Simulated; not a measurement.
The parent structure is TaN in the rock salt structure (space group Fm-3m, No. 225; a = 4.417 Å). Axes: x, y, z lie along the cube axes.

Calculations: Kohn–Sham DFT with the PBE functional, run with PAW and 420 eV plane waves, spin-orbit coupling left out.

Strains are applied to the cell and any free atomic positions relax; under biaxial strain the out-of-plane vector relaxes too.

One change was made to it. Results:

The energy goes up by 2.5 meV/atom; the pressure (mean of the normal stresses, compression positive) goes from zero to -2.7 GPa; the volume per atom increases by 0.09 Å³ (10.77 Å³ → 10.86 Å³).

### Question
Which of these changes matches the shifts?
A) biaxial strain +0.89 %, plane normal [110], relaxed out of plane
B) uniaxial strain ε_xx = +2.20 %
C) biaxial strain +1.20 %, plane normal [001], relaxed out of plane
D) biaxial strain +1.21 %, plane normal [110], relaxed out of plane
E) uniaxial strain ε_xx = −2.36 %

### Answer
A, biaxial strain +0.89 %, plane normal [110], relaxed out of plane. For comparison, the energy relative to the base in the other runs: biaxial strain +1.21 %, plane normal [110], relaxed out of plane gives +4.6 meV/atom; biaxial strain +1.20 %, plane normal [001], relaxed out of plane gives +7.3 meV/atom; uniaxial strain ε_xx = −2.36 % gives +15 meV/atom; uniaxial strain ε_xx = +2.20 % gives +10 meV/atom.

A biaxial case was relaxed in a doubled cell and then solved in the primitive one. Without a gap, meshes like the base's 18×18×18 leave anisotropic stresses uncertain by several tenths of a GPa, and small strain energies with them. No phonon test of stability was made. All final runs are without spin polarisation. This is not the structure that TaN has at room temperature and ambient pressure.
